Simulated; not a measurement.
# TiSi (model structure, started from the NbAs type, I4₁md, No. 109, 4 atoms in the cell): properties by level of theory

| level (code) | lattice parameter a (Å) | lattice parameter c (Å) | formation enthalpy (eV/atom) |
|---|---|---|---|
| PBE | 2.744 | ? | -0.305 |
| PBEsol | 2.699 | ? | ? |
| PBE-D3(BJ) | 2.682 | 16.523 | -0.381 |

Question: Complete the blanks.

Answer: 
- PBE, lattice parameter c (Å): 16.603
- PBEsol, lattice parameter c (Å): 16.562
- PBEsol, formation enthalpy (eV/atom): -0.375

The program's density-functional and Hartree–Fock values are scalar-relativistic unless marked +SOC, with PAW data made under PBE.

Static lattice: no zero-point or thermal effects.

A model structure was made by putting elements into a prototype or built by hand; it is no filed structure, need not be a known phase, and can be a saddle point held by its symmetry.
